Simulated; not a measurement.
Method: r2SCAN+rVV10, spin-orbit coupling left out.

One of the cells below gave these results:

- Band gap: 0.93 eV
- Gap character (in this cell's own zone, which can be folded): indirect, T–H₂ (21 % along) → k = (0.133, -0.200, -0.200) in the run's primitive reciprocal basis

Cell A:

```xyz
2
Lattice="3.5876 0.0000 0.0000 -1.7938 3.1070 0.0000 0.0000 0.0000 4.5130" Properties=species:S:1:pos:R:3 pbc="T T T"
As     1.7938     1.0357     1.5741
As     0.0000     2.0713     2.9389
```

Cell B:

```xyz
2
Lattice="1.8805 1.0857 3.5783 -1.8805 1.0857 3.5783 0.0000 -2.1714 3.5783" Properties=species:S:1:pos:R:3 pbc="T T T"
As     0.0000     0.0000     2.9415
As     0.0000     0.0000     7.7936
```

Cell C:

```xyz
2
Lattice="1.7804 1.0279 5.4030 -1.7804 1.0279 5.4030 0.0000 -2.0558 5.4030" Properties=species:S:1:pos:R:3 pbc="T T T"
As     0.0000     0.0000    10.1183
As     0.0000     0.0000     6.0907
```

Q: Which cell is it?

A: Cell C, which is As after the change one layer a cell, next layer shifted by (a₁+a₂)/3, start R-3m. The others: cell A has band gap zero; cell B has band gap zero.

Stability against distortions to lower symmetry was not tested. k-point labels follow each cell's own Brillouin zone.
